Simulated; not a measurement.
## A computed series for Cu3N: response to strain

The reference is Cu₃N (space group Pm-3m, No. 221; a = 3.827 Å).

Strains are applied to the cell and any free atomic positions relax.

All numbers come from PBE (PAW; 420 eV plane waves; no SOC).

Candidates:
(a) isotropic strain −1.80 %
(b) isotropic strain −2.40 %
(c) isotropic strain −3.00 %

Notes on the quantities. energy relative to the base: free energy F.

Problem. Order them by energy relative to the base, highest first.

Solution. (c) isotropic strain −3.00 % (+46 meV/atom), (b) isotropic strain −2.40 % (+29 meV/atom), (a) isotropic strain −1.80 % (+16 meV/atom)

The mesh was chosen for an insulator and is coarse for the gapless case. No phonon test of stability was made. All final runs are without spin polarisation.
